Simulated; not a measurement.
Cell and atoms of molten Si24O47H2: The frame is taken from the liquid, at a set temperature of 3500 K (mean kinetic temperature of the stretch 3732 K), run with the CHGNet potential and a short-range wall. O atoms were pushed apart under 1.9 Å during the dynamics, to hinder bonds among them. The volume is set by the preparation, not predicted. It is a model cell: composition and starting density were chosen by hand, and all elements were melted together. Formal charges leave 4 electrons over. Levels lie close to the Fermi energy in this frame, and no moments were tried. The stretch lasted under a few ps.

```xyz
73
Lattice="10.2764 0.0000 0.0000 0.0000 10.2764 0.0000 0.0000 0.0000 10.2764" Properties=species:S:1:pos:R:3 pbc="T T T"
Si     2.2096     6.8951     1.9953
Si     2.1932     8.4622     9.7536
Si     4.4979     2.2747     2.5099
Si     1.1344     9.2634     5.0497
Si     3.3154     9.1459     6.5871
Si     0.0358     5.7978     0.6938
Si     9.0760     0.9030     4.6558
Si     0.0124     7.5244     7.4879
Si     7.1132     6.1215     5.3103
Si     0.0111     1.8128    10.0501
Si     5.4193     3.6791     4.4990
Si     7.4513     4.8667     0.4407
Si     0.9799     1.1888     7.0273
Si     7.8572     3.1549     6.2002
Si     8.7994     8.4909     3.9368
Si     5.3665     7.0324     1.7394
Si     8.0279     6.2945     7.6976
Si     2.9807     3.2731     9.9549
Si     4.4082     0.3922     9.0572
Si     6.1670     0.0409     1.4068
Si     8.1811     3.2626     9.1940
Si     3.9719     7.4592     4.4839
Si     1.9652     5.8238     8.6489
Si     9.0904    10.1945     1.8763
O      8.6358     4.9149     8.4807
O      6.7347     3.6501    10.0010
O      5.2668     7.4942     3.5701
O      0.2938     8.6457     3.8213
O      3.9649     2.9741     3.8367
O      3.5495     7.6403     6.2429
O      1.2968     6.2547     7.2356
O      2.6666     7.0550     3.8268
O      7.8231     2.2610     7.4953
O      1.3320     2.4554     6.2681
O      9.9543     0.7220     3.1534
O      6.1272     3.1220     2.7797
O      2.7883     9.6682     4.8205
O      9.8861     0.7086     0.7439
O      3.3506     9.9106     9.8942
O      9.0163     5.1500     1.3415
O      6.1349     5.2350     4.4892
O      8.1101     7.0468     4.3086
O      1.3443     7.9809     0.9618
O      8.1902     9.8343     4.8473
O      5.7273     0.2208     9.8821
O      8.2956     8.8514     2.5816
O      6.9344     6.1498     9.7647
O      4.7493     9.8206     7.5858
O      0.5250     5.4132     9.4708
O      2.0138    10.0476     7.1555
O      0.4370     8.0742     6.1285
O      6.7965     6.9053     6.8066
O      9.1441     3.2718     0.1186
O      7.5382     0.5936     1.4912
O      6.3919     5.5632     1.7246
O      5.8873     8.3538     0.9603
O      0.6778     8.4873     9.0649
O      6.0405     2.8567     5.7877
O      2.9208     7.3042     8.9280
O      0.1442     0.9745     8.5027
O      0.2212     0.4168     5.8288
O      3.8242     6.9033     1.2062
O      3.0874     4.5601     8.7151
O      1.4772     5.5591     1.5420
O      8.7808     7.6508     8.0183
O      4.4609     2.0227     8.9272
O      5.2931     0.8595     2.5337
O      3.3498     3.2508     1.4116
O      8.2633     4.9875     6.1838
O      1.4121     2.4453     9.7677
O      8.6621     2.5536     4.7920
H      6.7881     6.6535     0.3261
H      1.0330     2.6515     5.4291
```

Level of theory: PBE, scalar-relativistic without spin-orbit coupling (plane waves to 420 eV, PAW). Sampling: the zone centre alone; Fermi-Dirac width 0.1 eV; no spin polarisation. One k-point is coarse where levels lie close to the Fermi energy, as here: forces can move by some tenths of an eV/Å on a denser mesh.

Task: What static pressure (without the ions' kinetic part) does the frame have on this sampling and cutoff?

Result: -17.7 kbar

Task: Give the forces on the atoms.

Result: 
```csv
atom,Fx,Fy,Fz
Si1,3.22,1.84,-0.08
Si2,-1.26,2.47,0.67
Si3,3.12,4.46,-1.78
Si4,-0.08,-0.68,2.21
Si5,2.47,5.48,2.03
Si6,0.79,1.76,0.22
Si7,1.89,1.12,-1.06
Si8,5.58,0.04,4.92
Si9,2.87,1.21,1.20
Si10,-0.69,1.70,-4.61
Si11,1.96,-2.20,-4.24
Si12,-1.20,4.82,5.33
Si13,-0.20,-5.14,5.72
Si14,-2.86,1.15,-2.77
Si15,2.16,-1.82,6.05
Si16,0.92,-0.93,2.05
Si17,-1.68,-4.07,1.83
Si18,1.23,-2.31,-0.99
Si19,2.34,1.15,-3.35
Si20,-7.13,-3.95,-5.99
Si21,-3.15,-0.32,-6.64
Si22,2.10,0.93,3.61
Si23,0.95,0.49,-0.06
Si24,-2.04,1.83,1.46
O25,-1.52,-1.09,0.96
O26,0.87,-2.20,-1.33
O27,0.87,0.02,-2.43
O28,-2.10,-0.42,-0.68
O29,-1.12,1.05,3.81
O30,1.02,-1.99,-1.82
O31,-1.97,0.03,0.79
O32,-4.83,-1.71,-4.97
O33,1.44,1.03,3.14
O34,2.51,3.45,2.38
O35,-2.70,0.21,1.33
O36,-2.91,0.27,2.16
O37,-1.28,-1.23,1.18
O38,0.47,-2.40,0.68
O39,-6.20,-4.36,1.81
O40,-3.04,-0.22,-0.38
O41,-2.14,-1.72,-0.09
O42,-0.14,0.05,1.32
O43,2.89,0.30,1.35
O44,0.38,-0.59,0.20
O45,3.84,-0.51,5.37
O46,-0.16,1.49,-6.85
O47,1.18,0.63,-1.25
O48,-3.59,-0.63,-1.61
O49,2.07,0.19,-0.22
O50,0.63,0.84,0.30
O51,0.65,3.54,-3.83
O52,-0.67,-1.24,-1.95
O53,4.40,-3.99,1.62
O54,7.14,1.16,0.87
O55,-1.01,2.13,-0.61
O56,1.10,2.15,1.81
O57,-0.45,-0.77,-2.93
O58,1.87,1.71,-0.50
O59,0.00,-2.67,0.30
O60,-0.16,1.30,-1.59
O61,-3.11,-1.58,-4.55
O62,-2.25,-0.71,2.00
O63,-1.38,-0.79,2.33
O64,-0.63,-1.63,1.05
O65,0.72,0.65,0.31
O66,-4.09,2.35,1.10
O67,-1.49,-2.77,-1.04
O68,0.94,-1.65,-2.30
O69,-1.62,-0.45,-1.63
O70,4.75,3.04,1.38
O71,0.21,-1.81,1.61
H72,0.08,1.59,-1.27
H73,-0.79,0.91,-3.06
```
(forces in eV/Å)
